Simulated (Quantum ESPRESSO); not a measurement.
Quantum ESPRESSO 7.5, DFT, PBE, plane waves, PseudoDojo 0.5 standard norm-conserving PBE (local tails restored to the Coulomb form): unreconstructed Si(100) slab of 9 layers, 1x1, atoms displaced (Si9), unrelaxed, 9 atoms. Basis and mesh were picked for this test and aren't claimed converged.

```
Item                                                    Result
----------------------------  --------------------------------
cell                          3.84, 3.84, 34.86 Å; 90, 90, 90°
distance to the nearest atom                    2.15 to 2.37 Å
task                                                       scf
k mesh                                                   5×5×1
ecutwfc                                                  36 Ry
ecutrho                                                 144 Ry
occupations                                           smearing
smearing                                                    mv
degauss                                                0.02 Ry
conv_thr                                              9e-09 Ry
tprnfor                                                   true
tstress                                                  false
k-point pools (-nk)                                          8
diagonalization                                david (default)
k-points computed                                           13
bands                                                       22
electrons                                                   36
G-vectors of the density                                101171
FFT grid                                             27×27×256
```

Settings of this run: mixing_mode = TF, mixing_beta = 0.1, mixing_ndim = 8; 8 ranks.

```tsv
SCF iteration	band solver's avg # of iterations (first pass)	estimated scf accuracy (Ry)
1	3.0	0.33819142
2	1.0	0.30085478
3	2.0	0.03731708
4	6.0	0.01719749
5	2.6	0.01701536
6	1.1	0.00819980
7	2.0	0.00872752
8	1.0	0.00731957
9	1.0	0.00595624
10	1.0	0.00561272
11	2.0	0.00205139
12	5.8	0.00184739
13	1.0	0.00116916
14	1.2	0.00098993
…	…	…
51	1.2	0.00004892
52	1.0	0.00004621
53	1.0	0.00004235
54	1.8	0.00003648
55	1.8	0.00002448
56	1.2	0.00002553
57	1.0	0.00002272
58	1.0	0.00002085
…	…	…
93	1.0	0.00000068
94	1.0	0.00000067
95	1.0	0.00000066
96	1.4	0.00000059
97	2.1	0.00000056
98	1.0	0.00000049
99	1.1	0.00000046
100	1.0	0.00000045
```

It was not converged after the 100 iterations allowed.

Question: What should be changed so that self-consistency is reached?

Answer: One answer among several that fit: mixing_mode = plain (23 SCF iterations), all else kept. The other changes of this size gave: mixing_beta = 1 (31); mixing_mode = local-TF (32); mixing_beta = 0.7 (41); mixing_beta = 0.4 (46); mixing_beta = 0.2 (86). With more settings changed, the fewest of all runs of this system: mixing_mode = plain, mixing_beta = 0.4 (15). Counts are of single runs.
